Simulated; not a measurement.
Consider a 32-atom cell of Cd(S,Se) started in the wurtzite structure, site fractions S 0.875, Se 0.125, short-range order -0.05 in the first shell of the mixed sites (0 is random, a negative value favours unlike neighbours), space group Cm at the end. Its start:

```yaml
crystal:
  lattice:
    - [8.46226, 0.00000, 0.00000]
    - [-4.23113, 7.32849, -0.00003]
    - [0.00000, -0.00006, 13.78404]
  atoms:
    - { symbol: Cd, position: [0.16688, 0.33376, 0.00050] }
    - { symbol: Cd, position: [0.16690, 0.33381, 0.50055] }
    - { symbol: Cd, position: [0.17956, 0.83943, 0.00261] }
    - { symbol: Cd, position: [0.16707, 0.83317, 0.50029] }
    - { symbol: Cd, position: [0.66012, 0.32024, 0.99514] }
    - { symbol: Cd, position: [0.66658, 0.33317, 0.50006] }
    - { symbol: Cd, position: [0.65986, 0.83943, 0.00261] }
    - { symbol: Cd, position: [0.66611, 0.83317, 0.50029] }
    - { symbol: Cd, position: [0.32045, 0.16064, 0.25348] }
    - { symbol: Cd, position: [0.33291, 0.16677, 0.74948] }
    - { symbol: Cd, position: [0.33306, 0.66613, 0.25128] }
    - { symbol: Cd, position: [0.33312, 0.66624, 0.74985] }
    - { symbol: Cd, position: [0.84019, 0.16064, 0.25348] }
    - { symbol: Cd, position: [0.83386, 0.16677, 0.74948] }
    - { symbol: Cd, position: [0.83961, 0.67922, 0.25326] }
    - { symbol: Cd, position: [0.83343, 0.66686, 0.74215] }
    - { symbol: S, position: [0.16746, 0.33491, 0.18720] }
    - { symbol: S, position: [0.16671, 0.33342, 0.68768] }
    - { symbol: S, position: [0.16789, 0.83274, 0.18834] }
    - { symbol: S, position: [0.16883, 0.83436, 0.68698] }
    - { symbol: Se, position: [0.66648, 0.33297, 0.18898] }
    - { symbol: S, position: [0.66561, 0.33122, 0.68702] }
    - { symbol: S, position: [0.66486, 0.83274, 0.18834] }
    - { symbol: S, position: [0.66553, 0.83436, 0.68698] }
    - { symbol: S, position: [0.33283, 0.16647, 0.43912] }
    - { symbol: S, position: [0.33053, 0.16661, 0.93638] }
    - { symbol: S, position: [0.33329, 0.66659, 0.43792] }
    - { symbol: S, position: [0.33253, 0.66507, 0.93702] }
    - { symbol: S, position: [0.83364, 0.16647, 0.43912] }
    - { symbol: S, position: [0.83608, 0.16661, 0.93638] }
    - { symbol: S, position: [0.83355, 0.66710, 0.43908] }
    - { symbol: Se, position: [0.83446, 0.66892, 0.93692] }
```

The mixing enthalpy is taken against the end members in the wurtzite type, relaxed in the same cell and mesh.

Level of theory: PBE (plane waves to 420 eV, PAW). No spin–orbit coupling; PBE gaps are too small against experiment. Its k-point mesh 4×4×2, Fermi–Dirac width 0.01 eV.

```
end member  weight  volume per atom (Å³)  PBE gap (eV)
----------  ------  --------------------  ------------
CdS          0.875                 25.98          1.12
CdSe         0.125                 29.76          0.54
```

Problem. Predict the alloy's volume, bond lengths, mixing enthalpy and gap.

Solution. 
```
Quantity                                                                                                Value
----------------------------------------------------------  -------------------------------------------------
volume per atom                                                                                      26.47 Å³
Cd–S bonds                                                       2.571 Å on average, from 2.555 to 2.581 (56)
Cd–Se bonds                                                       2.655 Å on average, from 2.648 to 2.663 (8)
mixing enthalpy per site of the mixed sublattice                                                        5 meV
departure of the mean lattice parameter from Vegard's line  under 0.15 %, inside the noise of the relaxations
PBE gap over the mesh and listed points off it                                                        0.99 eV
```
